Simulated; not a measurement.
## ZnSiP2: transverse stress against strain

ZnSiP2 (chalcopyrite, I-42d, 19.341 Å³/atom and stress up to 0.01 GPa in the relaxed cell, c along z) under a strain ε along c (axis z), the other axes held. PBE in a plane-wave DFT program (PAW, default set), 420 eV, 9×9×9 Γ-centred mesh, Fermi-Dirac smearing 0.05 eV; ions are relaxed, or left where forces stay under 0.02 eV/Å, within the symmetry of each cell. Stress is positive for a compressed cell.

Here s stands for strain and y for stress xx.

| strain (%) | stress xx (GPa) |
|---|---|
| -1.50 | 0.98 |
| -0.75 | 0.47 |
| 0.00 | 0.00 |
| 0.75 | -0.44 |
| 1.50 | -0.86 |
| 3.00 | ? |

The 5 complete rows are fitted with a straight line, y against s. Means: s 0, y 0.030. About the means, the sum of products is -3.4425 and the sum of squares of s is 5.6250; the slope is their ratio. Least squares gives y = 0.030 - 0.6120·s. Residuals (row less fit): 0.032, -0.019, -0.030, -0.011, 0.028; standard error 0.033 (degrees of freedom: 3). The slope gives the elastic constant C13 = 61 ± 1 GPa (± standard error of the fit, which holds the terms cut off).

**Question.** Estimate the missing y (s = 3.00); what did the run itself give?

**Answer.** y = 0.030 - 0.6120 × 3.00 = -1.806 GPa. The calculation gives -1.62 GPa, 0.186 GPa above the prediction (7.2 % of the range of y in the table). The row lies outside the fitted rows, so this is an extrapolation. From the scatter of the fitted rows alone, a prediction at this place has a standard error of 0.055 GPa, so the miss is 3.4 times that.

A polynomial of degree 2 through the 8 other runs of the series gives -1.62 there, so most of the miss is curvature that the fit leaves out. Rows are the converged runs of the series near zero and its far end; series whose fitted rows scatter by over a few per cent of the range, as at a crossing or softening among them, aren't shown in this form, nor equations of state whose B0' disagrees with the runs' pressures. Most that stay on the fit to the last digits aren't either.
